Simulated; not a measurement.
**PtS2, pressure series**

Base system: PtS2 in the CdI2 type structure (space group P-3m1, No. 164; a = 3.560 Å, c = 4.384 Å; layered).

Cell and atoms are relaxed at each pressure.

Computed with PBEsol-D3(BJ) (plane waves to 420 eV, PAW, no SOC). This level pulls the layers much too close together: c is far shorter than in real PtS2, and the bands overlap, where the real crystal is a semiconductor. The c/a ratios are those of this collapsed structure.

Candidates:
(a) pressure 3 GPa
(b) pressure 1.5 GPa
(c) pressure 0.7 GPa
(d) pressure 0.3 GPa
(e) pressure −1 GPa

Before the change:

c/a ratio: 1.232

### Question
Order them by c/a ratio, lowest first.

### Answer
(a) pressure 3 GPa (1.207), (b) pressure 1.5 GPa (1.218), (c) pressure 0.7 GPa (1.225), (d) pressure 0.3 GPa (1.229), (e) pressure −1 GPa (1.244)

Load acts through the strain it causes; cell and atoms are relaxed under it. Stability against distortions was not tested. All final runs are without spin polarisation.

The program is an electronic-structure code.
